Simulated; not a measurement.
Consider this model of amorphous In9Ga9Zn9O37Cu2.

```yaml
crystal:
  lattice:
    - [9.55426, 0.10345, -0.00318]
    - [0.10345, 9.06017, -0.39830]
    - [-0.00318, -0.39830, 9.61129]
  atoms:
    - { symbol: In, position: [0.43760, 0.04248, 0.55993] }
    - { symbol: In, position: [0.63121, 0.55420, 0.79193] }
    - { symbol: In, position: [0.33657, 0.68069, 0.31721] }
    - { symbol: In, position: [0.88746, 0.01996, 0.04628] }
    - { symbol: In, position: [0.91910, 0.37163, 0.23866] }
    - { symbol: In, position: [0.62636, 0.68161, 0.48478] }
    - { symbol: In, position: [0.73388, 0.71929, 0.14035] }
    - { symbol: In, position: [0.91675, 0.76461, 0.78174] }
    - { symbol: In, position: [0.53310, 0.09647, 0.17933] }
    - { symbol: Ga, position: [0.17957, 0.22815, 0.74405] }
    - { symbol: Ga, position: [0.61408, 0.90947, 0.83508] }
    - { symbol: Ga, position: [0.36909, 0.45472, 0.62093] }
    - { symbol: Ga, position: [0.82148, 0.12135, 0.68436] }
    - { symbol: Ga, position: [0.99550, 0.70652, 0.39811] }
    - { symbol: Ga, position: [0.86500, 0.35966, 0.90607] }
    - { symbol: Ga, position: [0.29914, 0.30978, 0.32799] }
    - { symbol: Ga, position: [0.52580, 0.24089, 0.85075] }
    - { symbol: Ga, position: [0.58937, 0.42532, 0.14858] }
    - { symbol: Zn, position: [0.22839, 0.01961, 0.97281] }
    - { symbol: Zn, position: [0.98677, 0.46251, 0.62733] }
    - { symbol: Zn, position: [0.08072, 0.72384, 0.09759] }
    - { symbol: Zn, position: [0.77482, 0.97644, 0.39851] }
    - { symbol: Zn, position: [0.40823, 0.74940, 0.01523] }
    - { symbol: Zn, position: [0.68410, 0.30651, 0.46966] }
    - { symbol: Zn, position: [0.03935, 0.17980, 0.47468] }
    - { symbol: Zn, position: [0.21634, 0.00516, 0.26995] }
    - { symbol: Zn, position: [0.30388, 0.41513, 0.01441] }
    - { symbol: O, position: [0.72835, 0.96561, 0.19770] }
    - { symbol: O, position: [0.20386, 0.08282, 0.59049] }
    - { symbol: O, position: [0.90328, 0.77135, 0.00663] }
    - { symbol: O, position: [0.55500, 0.61551, 0.24492] }
    - { symbol: O, position: [0.67842, 0.28358, 0.25933] }
    - { symbol: O, position: [0.81169, 0.98253, 0.82682] }
    - { symbol: O, position: [0.77469, 0.48408, 0.08104] }
    - { symbol: O, position: [0.40717, 0.32424, 0.16920] }
    - { symbol: O, position: [0.69866, 0.75355, 0.69167] }
    - { symbol: O, position: [0.80313, 0.74850, 0.36722] }
    - { symbol: O, position: [0.25713, 0.22127, 0.91943] }
    - { symbol: O, position: [0.36980, 0.94361, 0.11713] }
    - { symbol: O, position: [0.15749, 0.83040, 0.38281] }
    - { symbol: O, position: [0.46098, 0.82526, 0.44967] }
    - { symbol: O, position: [0.58563, 0.47684, 0.56608] }
    - { symbol: O, position: [0.97727, 0.24037, 0.75559] }
    - { symbol: O, position: [0.12164, 0.23086, 0.30052] }
    - { symbol: O, position: [0.12953, 0.88797, 0.80079] }
    - { symbol: O, position: [0.44074, 0.94403, 0.75290] }
    - { symbol: O, position: [0.66339, 0.10365, 0.54086] }
    - { symbol: O, position: [0.92753, 0.01853, 0.53153] }
    - { symbol: O, position: [0.60184, 0.75110, 0.95720] }
    - { symbol: O, position: [0.86971, 0.53050, 0.79751] }
    - { symbol: O, position: [0.03192, 0.57381, 0.24628] }
    - { symbol: O, position: [0.18074, 0.41050, 0.66778] }
    - { symbol: O, position: [0.89335, 0.35754, 0.46289] }
    - { symbol: O, position: [0.93678, 0.24364, 0.04513] }
    - { symbol: O, position: [0.71177, 0.28488, 0.78931] }
    - { symbol: O, position: [0.58174, 0.09353, 0.96240] }
    - { symbol: O, position: [0.26885, 0.62440, 0.09095] }
    - { symbol: O, position: [0.02390, 0.69150, 0.58877] }
    - { symbol: O, position: [0.08978, 0.95356, 0.11102] }
    - { symbol: O, position: [0.31842, 0.48898, 0.43266] }
    - { symbol: O, position: [0.51565, 0.42954, 0.95484] }
    - { symbol: O, position: [0.39027, 0.12697, 0.36272] }
    - { symbol: O, position: [0.40881, 0.60828, 0.75649] }
    - { symbol: O, position: [0.42283, 0.26182, 0.68622] }
    - { symbol: Cu, position: [0.29527, 0.77522, 0.77056] }
    - { symbol: Cu, position: [0.12510, 0.89109, 0.59584] }
```

These are PBE, scalar-relativistic without spin-orbit coupling (plane waves to 420 eV, PAW) values and carry that method's errors. Neutral PBE cell, which sets geometry, pressure and energy: sampling: a 2×2×2 Γ-centred mesh; Fermi-Dirac width 0.02 eV; no spin polarisation.

A CHGNet melt-quench gave the starting glass, which DFT then relaxed. O atoms were pushed apart under 1.9 Å during the dynamics, to hinder bonds among them. The hot cell started wider than the set density and was brought back towards it in steps. It is the lowest in DFT energy of 2 quenches. It is a model cell: composition and starting density were chosen by hand, and all elements were melted together. No dispersion term was used. Its density started from a set value of 5.94 and ended at 5.94 g/cm³. The simulated quench (nominally 210 K/ps over its main leg) is rapid and tends to freeze in more defects than a deposited or slowly cooled glass has. Values belong to this one cell and scatter from quench to quench. The volume was held where the preparation left it and the shape relaxed.

Question: Give the pressure and the spacing of the highest filled and lowest empty levels.

Answer: 
The pressure on a 2×2×2 Γ-centred mesh is 1.08 GPa and the largest force and stress component on that mesh (the relaxation ran on the zone centre alone) comes out as 0.81 eV/Å and 1.3 GPa. The level gap on a 2×2×2 Γ-centred mesh (PBE) is within the smearing (under twice its width).

At PBE the levels next to the Fermi energy at the zone centre are localised (band-tail or defect states). The levels at the Fermi energy are partly filled. A closed spacing in one fast-quenched cell at PBE doesn't show the material to be a metal.

Neighbours within In-In 3.12 Å, In-Ga 2.90 Å, In-Zn 2.90 Å, In-O 2.68 Å, In-Cu 3.01 Å, Ga-Ga 2.68 Å, Ga-Zn 2.68 Å, Ga-O 2.28 Å, Ga-Cu 2.79 Å, Zn-Zn 2.68 Å, Zn-O 2.54 Å, Zn-Cu 2.79 Å, O-O 1.58 Å, O-Cu 2.38 Å, Cu-Cu 2.90 Å count as bonded. Two cations that share two anions don't count as bonded, nor two that share one unless they lie closer than In-In 3.04 Å, In-Ga 2.82 Å, In-Zn 2.82 Å, In-Cu 2.93 Å, Ga-Ga 2.61 Å, Ga-Zn 2.61 Å, Ga-Cu 2.72 Å, Zn-Zn 2.61 Å, Zn-Cu 2.72 Å, Cu-Cu 2.82 Å.
